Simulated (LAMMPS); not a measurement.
An MD run on 19 independent impacts of a 500 eV C atom on a fresh (001) slab of C (diamond structure) at 300 K, 7° from the normal (azimuth 22°), each followed for 5.9 ps in a slab 49 Å deep.

Model: classical MD, pair style tersoff/zbl, file SiC.tersoff.zbl; code LAMMPS.

```yaml
mean_depth_of_the_ions_that_stopped_in_the_slab: 7.5 ± 0.6 Å
spread_of_depth: 2.7 Å
share_reflected: 0 of 19
share_that_reached_the_floor_of_the_slab: 0 of 19
sputter_yield: 0.2 ± 0.1 atoms/ion
vacant sites per ion below 4 Å: 1.6 ± 0.2
extra atoms per ion below 4 Å: 3.1 ± 0.2
cost: around 2.6 core-hours (rough)
```

Potential: file SiC.tersoff.zbl of the LAMMPS distribution; its header cites Devanathan et al, J Nucl Mater, 253, 47 (1998).

Caution: no electronic stopping, which lengthens ranges. Caution: depths under zero lie above the old surface, the extra atoms can include the ion, and sites are counted after a short relaxation. Caution: the (001) face starts bulk-cut, without dimer rows.

The ± values are statistical; the model's systematic error is not in them.
